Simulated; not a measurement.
The parent structure is BaZrO₃ in the cubic perovskite structure (space group Pm-3m, No. 221; a = 4.227 Å). Axes: x, y, z lie along the cube axes.

Computed with PBE, without spin-orbit coupling.

Before the change:

The band gap is 3.18 eV.

The change: tensor shear ε_xy = +0.67 % (engineering shear γ = 0.0134), atoms relaxed at fixed cell.

**Question.** How does this affect the stress, energy relative to the base and band gap?

**Answer.** The stress (xx, yy, zz, yz, xz, xy; compression positive) is (0.02, 0.02, 0.02, 0.00, 0.00, -1.12) GPa; the energy goes up by 0.7 meV/atom; the band gap decreases by 0.06 eV to 3.12 eV.

The cells carry an imposed strain or load. Stability against distortions was not tested.
